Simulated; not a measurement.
Start of a relaxation of SnC 3C (a stacking that need not occur in nature):

```yaml
crystal:
  lattice:
    - [3.61332, 0.00000, 0.00000]
    - [-1.80666, 3.12922, 0.00000]
    - [0.00000, 2.08615, 2.95026]
  atoms:
    - { symbol: Sn, position: [0.00000, 0.00000, 0.00000] }
    - { symbol: C, position: [0.75000, 0.50000, 0.75000] }
```

These are PBE (plane waves to 420 eV, PAW) values and carry that method's errors. Scalar-relativistic, without spin–orbit coupling. Its k-point mesh 9×9×9, Fermi–Dirac width 0.01 eV.

Held fixed: nothing of the cell; free forces relaxed under 0.01 eV/Å.

Task: What does it relax into, and how much energy is released?

Result: The energy falls by 0.002 eV, and the end has space group F-43m, which the start had and the run cannot lower.

```yaml
crystal:
  lattice:
    - [3.59750, 0.00000, 0.00000]
    - [-1.79875, 3.11552, 0.00000]
    - [0.00000, 2.07702, 2.93734]
  atoms:
    - { symbol: Sn, position: [0.00000, 0.00000, 0.00000] }
    - { symbol: C, position: [0.75000, 0.50000, 0.75000] }
```
